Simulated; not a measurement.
Band offset of GaAs/GaAs0.375P0.625 (001) on GaAs by the potential line-up, from a (001) superlattice of 6 double layers of GaAs and 6 of GaAs0.375P0.625 (both in the zinc blende type), in-plane lattice that of GaAs; the cell holds Ga48As33P15 (the alloy is one fixed pattern in a 16-atom cell, repeated, and so ordered). Offsets are the edge of GaAs0.375P0.625 less that of GaAs.

Methods: PBE (plane waves to 420 eV, PAW); HSE06 (plane waves to 420 eV, PAW). Geometries and values that name no level are of the first. Scalar-relativistic, without spin–orbit coupling; PBE gaps are too small against experiment. Its k-point mesh 4×4×1, Fermi–Dirac width 0.01 eV. HSE06 ran on meshes of its own (5×5×4, 2×2×3); its edges and gaps are taken over the mesh and over extra points off it, mostly where PBE has its edges.

```
quantity (eV)                                         GaAs  GaAs0.375P0.625
---------------------------------------------------  -----  ---------------
valence edge over the bulk's mean potential (HSE06)  1.198            2.185
conduction edge over the same (HSE06)                2.193            3.638
```

In the superlattice the mean electrostatic potential energy in GaAs0.375P0.625 lies -1.049 eV against that in GaAs (PBE).

Task: Work out the offsets.

Result: Valence: 2.185 − (1.198) + (-1.049) = -0.062 eV. Conduction: 3.638 − (2.193) + (-1.049) = +0.396 eV.
